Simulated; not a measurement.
Band offset of CdS/CdSe (110) on CdS by the potential line-up, from a (110) superlattice of 7 layers of CdS and 7 of CdSe (both in the zinc blende type), in-plane lattice that of CdS; the cell holds Cd14S7Se7 (CdS and CdSe held in this type, which need not be the stable form). Offsets are the edge of CdSe less that of CdS.

Methods: PBE (plane waves to 420 eV, PAW); r2SCAN (plane waves to 500 eV, PAW); HSE06 (plane waves to 420 eV, PAW); HSE06 with spin-orbit coupling (plane waves to 420 eV, PAW). Geometries and values that name no level are of the first. Values not marked SOC have no spin–orbit coupling; PBE gaps are too small against experiment. Its k-point mesh 6×4×1, Fermi–Dirac width 0.01 eV. HSE06 ran on meshes of its own (5×4×5, 4×3×4, 4×3×1); its edges and gaps are taken over the mesh and over extra points off it, mostly where PBE has its edges.

```
quantity (eV)                                          CdS   CdSe
---------------------------------------------------  -----  -----
valence edge over the bulk's mean potential (HSE06)  0.264  0.254
conduction edge over the same (HSE06)                2.308  1.554
```

In the superlattice the mean electrostatic potential energy in CdSe lies +0.665 eV against that in CdS (PBE).

Question: Work out the offsets and the type of alignment.

Answer: Valence: 0.254 − (0.264) + (+0.665) = +0.66 eV. Conduction: 1.554 − (2.308) + (+0.665) = -0.09 eV. The junction is type I (straddling).
